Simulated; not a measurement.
Input:

Host crystal: monolayer 1H MoS2, with a band gap (PBE, scalar-relativistic without spin-orbit coupling).

End structure of CO2 on monolayer 1H MoS2, one in a 3x3 cell, started at the site 'hollow S-S-S':

```yaml
crystal:
  lattice:
    - [9.55396, 0.00000, 0.00000]
    - [-4.77698, 8.27397, 0.00000]
    - [0.00000, 0.00000, 22.50000]
  atoms:
    - { symbol: Mo, position: [0.11106, 0.22219, 0.49991] }
    - { symbol: Mo, position: [0.11105, 0.55556, 0.50001] }
    - { symbol: Mo, position: [0.11124, 0.88891, 0.49998] }
    - { symbol: Mo, position: [0.44440, 0.22218, 0.49998] }
    - { symbol: Mo, position: [0.44444, 0.55556, 0.50000] }
    - { symbol: Mo, position: [0.44435, 0.88878, 0.50005] }
    - { symbol: Mo, position: [0.77771, 0.22217, 0.49999] }
    - { symbol: Mo, position: [0.77757, 0.55521, 0.49992] }
    - { symbol: Mo, position: [0.77762, 0.88891, 0.49997] }
    - { symbol: S, position: [0.22222, 0.11122, 0.56915] }
    - { symbol: S, position: [0.22215, 0.44436, 0.56920] }
    - { symbol: S, position: [0.22212, 0.77774, 0.56929] }
    - { symbol: S, position: [0.55549, 0.11107, 0.56925] }
    - { symbol: S, position: [0.55550, 0.44436, 0.56921] }
    - { symbol: S, position: [0.55557, 0.77775, 0.56927] }
    - { symbol: S, position: [0.88893, 0.11120, 0.56915] }
    - { symbol: S, position: [0.88879, 0.44435, 0.56922] }
    - { symbol: S, position: [0.88867, 0.77742, 0.56890] }
    - { symbol: S, position: [0.22222, 0.11105, 0.43073] }
    - { symbol: S, position: [0.22222, 0.44452, 0.43077] }
    - { symbol: S, position: [0.22223, 0.77774, 0.43078] }
    - { symbol: S, position: [0.55545, 0.11096, 0.43080] }
    - { symbol: S, position: [0.55539, 0.44433, 0.43073] }
    - { symbol: S, position: [0.55543, 0.77775, 0.43078] }
    - { symbol: S, position: [0.88878, 0.11107, 0.43073] }
    - { symbol: S, position: [0.88888, 0.44432, 0.43074] }
    - { symbol: S, position: [0.88884, 0.77771, 0.43077] }
    - { symbol: C, position: [0.95243, 0.90433, 0.70882] }
    - { symbol: O, position: [0.07491, 0.90419, 0.70890] }
    - { symbol: O, position: [0.83005, 0.90468, 0.70895] }
```

Model: 30-atom slab, 2x2x1 mesh, Fermi-Dirac 0.01 eV, dipole correction, 1 atoms held, the rest relaxed; no symmetry held; no spin, no spin-orbit, no U. At the end no host atom lies within bonding distance. In D3-corrected PBE it is, or lies within 0.03 eV of, the lowest of the starts that converged.

A negative adsorption energy means that the adsorbate is more stable on the surface than in its reference.

Task: Give the change of the step from the bottom to the top vacuum level, against the clean slab at the level PBE with D3(BJ) dispersion.

Result: -0.005 eV

Task: What is the computed adsorption energy against CO2(g) (PBE with D3(BJ) dispersion)?

Result: -0.19 eV
